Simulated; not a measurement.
**Zr, response to strain**

Take Zr in the hcp (Mg type) structure (space group P6_3/mmc, No. 194; a = 3.231 Å, c = 5.179 Å; relaxed with 0.1 eV smearing) as the base. Axes: x lies along a and z along c of the hexagonal cell.

Strains are applied to the cell and any free atomic positions relax.

All numbers come from PBE (plane waves to 420 eV, PAW, no spin-orbit coupling), earlier PAW set.

Candidates:
(a) uniaxial strain ε_xx = −4.08 %
(b) isotropic strain +2.09 %
(c) strain tensor (xx, yy, zz, yz, xz, xy) = (+0.56, +0.54, −1.52, +0.29, +0.16, −0.99) %
(d) strain tensor (xx, yy, zz, yz, xz, xy) = (−1.49, −0.25, −1.99, +0.08, +0.11, +0.56) %

Notes on the quantities. energy relative to the base: free energy F.

### Question
Order them by energy relative to the base, highest first.

### Answer
(b) isotropic strain +2.09 % (+26 meV/atom), (a) uniaxial strain ε_xx = −4.08 % (+17 meV/atom), (d) strain tensor (xx, yy, zz, yz, xz, xy) = (−1.49, −0.25, −1.99, +0.08, +0.11, +0.56) % (+11 meV/atom), (c) strain tensor (xx, yy, zz, yz, xz, xy) = (+0.56, +0.54, −1.52, +0.29, +0.16, −0.99) % (+3.0 meV/atom)

Stability against distortions was not tested. The final runs are not spin-polarised.

The program is a first-principles code.
